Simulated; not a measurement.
Consider SiC (space group P6_3mc, No. 186).

```
CELL_PARAMETERS angstrom
      3.09412     0.00000     0.00000
     -1.54706     2.67959     0.00000
      0.00000     0.00000    10.12917
ATOMIC_POSITIONS crystal
  Si 0.00000 0.00000 0.00031
  Si 0.00000 0.00000 0.50031
  Si 0.66667 0.33333 0.75025
  Si 0.33333 0.66667 0.25025
  C  0.00000 0.00000 0.81285
  C  0.00000 0.00000 0.31285
  C  0.66667 0.33333 0.56221
  C  0.33333 0.66667 0.06221
```

Cartesian axes are those of the cell as printed.

All numbers come from Kohn–Sham DFT with the PBE functional, run with PAW and 420 eV plane waves, scalar-relativistic without spin-orbit coupling, earlier PAW set.

For the base:

```
Item         Value
--------  --------
Pressure  0.00 GPa
```

Perturbation: the symmetric strain tensor [0.0037 0.0120 -0.0212; 0.0120 -0.0058 -0.0030; -0.0212 -0.0030 0.0166]; the atoms relax in the strained cell.

What does the calculation give for the energy relative to the base and pressure after the change?

The energy grows by 18 meV/atom; the pressure (mean of the normal stresses, compression positive) goes from zero to -2.80 GPa.

No phonon test of stability was made.
